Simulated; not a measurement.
TlBr (Pm-3m), the program with r2SCAN+D4 with spin-orbit coupling, rigid bands: Condition of this run: hydrostatic pressure 5 GPa (the target of the relaxation). band gap 0.85 eV, N_c = 3.42e18 cm⁻³ and N_v = 1.24e19 cm⁻³ at 300 K, conductivity masses of 0.267 mₑ (electrons) and 0.304 mₑ (holes). Take k_BT = 0.02585 eV.

Task: What thermal injection velocity √(2k_BT/πm) limits a ballistic channel?

Result: 1.04e7 cm/s for electrons and 9.76e6 cm/s for holes, a ratio of √(m_h/m_e) = 1.07, for dilute carriers.

Task: A film of it is 8 nm thick. Estimate the confinement energies in an infinite well.

Result: ħ²π²/(2m t²) = 0.376 eV·nm²/(m/mₑ × t²) gives 22.0 meV for electrons and 19.3 meV for holes, so the gap would widen to about 0.89 eV. Finite barriers and nonparabolic bands lower this, and with several valleys or bands the heaviest mass along the normal sets the lowest level, not this average.

Task: What built-in voltage has an abrupt junction with N_A = 1e16 and N_D = 1e18 cm⁻³, all dopants ionised?

Result: V_bi = E_g/e − (k_BT/e) ln(N_c N_v/(N_A N_D)) = 0.85 − 0.02585 × 8.35 = 0.63 V. It follows the computed gap one for one.

Rigid, parabolic bands with the computed gap; masses take one relaxation time for all states. Geometry: cell and atoms relaxed with r2SCAN+D4.
